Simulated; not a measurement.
Start of a relaxation of (CdO)7/(HfC)7 rock salt (110) superlattice on HfC:

```yaml
crystal:
  lattice:
    - [3.28933, 0.00000, 0.00000]
    - [0.00000, 4.65063, 0.00000]
    - [0.00000, 0.00000, 23.57247]
  atoms:
    - { symbol: Cd, position: [0.00000, 0.00000, 0.00000] }
    - { symbol: O, position: [0.00000, 0.50000, 0.00000] }
    - { symbol: Cd, position: [0.50000, 0.50000, 0.07309] }
    - { symbol: O, position: [0.50000, 0.00000, 0.07309] }
    - { symbol: Cd, position: [0.00000, 0.00000, 0.14617] }
    - { symbol: O, position: [0.00000, 0.50000, 0.14617] }
    - { symbol: Cd, position: [0.50000, 0.50000, 0.21926] }
    - { symbol: O, position: [0.50000, 0.00000, 0.21926] }
    - { symbol: Cd, position: [0.00000, 0.00000, 0.29235] }
    - { symbol: O, position: [0.00000, 0.50000, 0.29235] }
    - { symbol: Cd, position: [0.50000, 0.50000, 0.36543] }
    - { symbol: O, position: [0.50000, 0.00000, 0.36543] }
    - { symbol: Cd, position: [0.00000, 0.00000, 0.43852] }
    - { symbol: O, position: [0.00000, 0.50000, 0.43852] }
    - { symbol: Hf, position: [0.50000, 0.50000, 0.50995] }
    - { symbol: C, position: [0.50000, 0.00000, 0.50995] }
    - { symbol: Hf, position: [0.00000, 0.00000, 0.57972] }
    - { symbol: C, position: [0.00000, 0.50000, 0.57972] }
    - { symbol: Hf, position: [0.50000, 0.50000, 0.64949] }
    - { symbol: C, position: [0.50000, 0.00000, 0.64949] }
    - { symbol: Hf, position: [0.00000, 0.00000, 0.71926] }
    - { symbol: C, position: [0.00000, 0.50000, 0.71926] }
    - { symbol: Hf, position: [0.50000, 0.50000, 0.78903] }
    - { symbol: C, position: [0.50000, 0.00000, 0.78903] }
    - { symbol: Hf, position: [0.00000, 0.00000, 0.85880] }
    - { symbol: C, position: [0.00000, 0.50000, 0.85880] }
    - { symbol: Hf, position: [0.50000, 0.50000, 0.92857] }
    - { symbol: C, position: [0.50000, 0.00000, 0.92857] }
```

Computed with PBE (plane waves to 420 eV, PAW). Spin–orbit coupling is left out. Its k-point mesh 11×8×2, Fermi–Dirac width 0.05 eV.

Held fixed: cell quantities a, b, angles; free forces relaxed under 0.02 eV/Å.

**Question.** What does it relax into, and how much energy is released?

**Answer.** The energy falls by 0.390 eV, and the end has space group Pmmm, which the start had and the run cannot lower.

```yaml
crystal:
  lattice:
    - [3.28933, 0.00000, 0.00000]
    - [0.00000, 4.65063, 0.00000]
    - [0.00000, 0.00000, 23.77412]
  atoms:
    - { symbol: Cd, position: [0.00000, 0.00000, 0.99681] }
    - { symbol: O, position: [0.00000, 0.50000, 0.99121] }
    - { symbol: Cd, position: [0.50000, 0.50000, 0.07470] }
    - { symbol: O, position: [0.50000, 0.00000, 0.07256] }
    - { symbol: Cd, position: [0.00000, 0.00000, 0.14611] }
    - { symbol: O, position: [0.00000, 0.50000, 0.14497] }
    - { symbol: Cd, position: [0.50000, 0.50000, 0.21926] }
    - { symbol: O, position: [0.50000, 0.00000, 0.21926] }
    - { symbol: Cd, position: [0.00000, 0.00000, 0.29241] }
    - { symbol: O, position: [0.00000, 0.50000, 0.29355] }
    - { symbol: Cd, position: [0.50000, 0.50000, 0.36382] }
    - { symbol: O, position: [0.50000, 0.00000, 0.36596] }
    - { symbol: Cd, position: [0.00000, 0.00000, 0.44171] }
    - { symbol: O, position: [0.00000, 0.50000, 0.44731] }
    - { symbol: Hf, position: [0.50000, 0.50000, 0.51178] }
    - { symbol: C, position: [0.50000, 0.00000, 0.51516] }
    - { symbol: Hf, position: [0.00000, 0.00000, 0.58041] }
    - { symbol: C, position: [0.00000, 0.50000, 0.57918] }
    - { symbol: Hf, position: [0.50000, 0.50000, 0.65027] }
    - { symbol: C, position: [0.50000, 0.00000, 0.65038] }
    - { symbol: Hf, position: [0.00000, 0.00000, 0.71926] }
    - { symbol: C, position: [0.00000, 0.50000, 0.71926] }
    - { symbol: Hf, position: [0.50000, 0.50000, 0.78825] }
    - { symbol: C, position: [0.50000, 0.00000, 0.78814] }
    - { symbol: Hf, position: [0.00000, 0.00000, 0.85811] }
    - { symbol: C, position: [0.00000, 0.50000, 0.85934] }
    - { symbol: Hf, position: [0.50000, 0.50000, 0.92674] }
    - { symbol: C, position: [0.50000, 0.00000, 0.92336] }
```
